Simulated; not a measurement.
The slab is Si(100) 2x1 dimer surface, one row of 4 dimers, 5 layers, bottom layer H-capped and fixed, every top atom capped by H; cell 7.7 x 15.3 Å; H removed to leave two bare dimers; about 5 Å thick over the host's atoms, 24 atoms held; the lower dihydride is canted and the layers over it are shifted sideways by a few tenths of an Å, alike in all states. Calculation: PBE-D3(BJ) (plane waves to 420 eV, PAW). Sampling: 2x1x1 k points. The slab states were run without spin polarisation. Results hold for this slab, coverage and mesh. All energies are electronic energies at 0 K, without vibrations.

Step: the adsorbed fragment of H2O loses a further H to the nearest free site, starting from the product of an earlier step (H2O dissociates at its O-H bond, O on Si and H on Si (intradimer)). Start, atoms near the reaction:

```csv
atom,x (Å),y (Å),z (Å)
Si(1),2.027,4.481,7.173
Si(3),4.250,4.482,7.839
Si(6),4.682,2.610,6.431
Si(7),4.681,6.339,6.404
Si(32),4.130,8.294,7.607
O(a0),4.796,8.339,9.145
H(a1),1.160,8.282,9.018
H(a2),4.796,7.488,9.612
```

An image on its path:

| atom | x (Å) | y (Å) | z (Å) |
|---|---|---|---|
| Si(1) | 1.978 | 4.532 | 7.157 |
| Si(3) | 4.229 | 4.530 | 7.721 |
| Si(6) | 4.725 | 2.593 | 6.462 |
| Si(7) | 4.623 | 6.333 | 6.213 |
| Si(32) | 4.078 | 8.055 | 7.691 |
| O(a0) | 4.587 | 7.318 | 9.115 |
| H(a1) | 1.050 | 8.249 | 9.002 |
| H(a2) | 4.595 | 6.296 | 8.978 |

**Question.** Which atoms feel the largest forces, and does the image come before the top or after it?

**Answer.** 
```tsv
atom	Fx	Fy	Fz (eV/Å)
H(a2)	0.07	1.23	0.21
Si(3)	0.00	-0.24	0.01
Si(6)	-0.07	-0.05	-0.13
```
The image lies before the top, +0.52 eV over the start.
